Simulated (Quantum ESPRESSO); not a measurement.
# One base run on InN (P6_3mc, 4 atoms in the cell) and variants with one or two settings moved

```
InN
1.0
    3.59039     0.00000     0.00000
   -1.79519     3.10937     0.00000
    0.00000     0.00000     5.79676
In N
2 2
Direct
  0.66667   0.33333   0.50048
  0.33333   0.66667   0.00048
  0.66667   0.33333   0.87952
  0.33333   0.66667   0.37952
```

Base run A: Quantum ESPRESSO with PBE, GBRV 1.5 ultrasoft (PBE) pseudopotentials, self-consistent single point.

Its settings: ecutwfc = 40 Ry; ecutrho = 200 Ry; occupations = smearing; smearing = fd; degauss = 0.0073499 Ry; potentials = {In: in_pbe_v1.4.uspp.F.UPF, N: n_pbe_v1.2.uspp.F.UPF}; K_POINTS = automatic 14 14 8 0 0 0; conv_thr = 1e-09 Ry; mixing_beta = 0.3.

The starting cell comes from a database of computed structures (which also holds hypothetical and non-ambient phases and stackings), without a prior relaxation at this level. Its lattice was rescaled by a random factor within 2.5 % of one. The run gives no clean gap (levels at the Fermi energy touch, overlap or are partly filled at this smearing), which alone does not show that the compound is a metal.

ΔF is the free energy per atom less that of run A. 

Run A gave: pressure (GPa) -2.24; largest force (eV/Å) 0.001; k-points 120.

Runs:
- B: conv_thr: 1e-09 Ry → 7.3e-12 Ry
- C: smearing: fd → cold; degauss: 0.0073499 Ry → 0.0147 Ry
- D: nbnd: default → 22
- E: degauss: 0.0073499 Ry → 0.058799 Ry
- F: K_POINTS: automatic 14 14 8 0 0 0 → automatic 14 14 8 1 1 1
- G: K_POINTS: automatic 14 14 8 0 0 0 → automatic 17 17 9 0 0 0
- H: mixing_beta: 0.3 → 0.8

**Question.** What does run E change against A?

**Answer.** The free energy drops by 134 meV/atom, the pressure goes from -2.24 to 1.12 GPa and the largest force goes from 0.001 to 0.019 eV/Å.

**Question.** What does run C change against A?

**Answer.** The free energy goes up by 7.5 meV/atom, the pressure goes from -2.24 to -2.12 GPa and the largest force stays at 0.001 eV/Å.

| run | ΔF (meV/atom) | pressure (GPa) | largest force (eV/Å) | k-points |
|---|---|---|---|---|
| A | 0.00 | -2.24 | 0.001 | 120 |
| B | 0.00 | -2.23 | 0.001 | 120 |
| C | 7.5 | -2.12 | 0.001 | 120 |
| D | 0.00 | -2.24 | 0.001 | 120 |
| E | -133.7 | 1.12 | 0.019 | 120 |
| F | 0.03 | -2.23 | 0.001 | 224 |
| G | 0.01 | -2.24 | 0.001 | 165 |
| H | 0.00 | -2.24 | 0.001 | 120 |
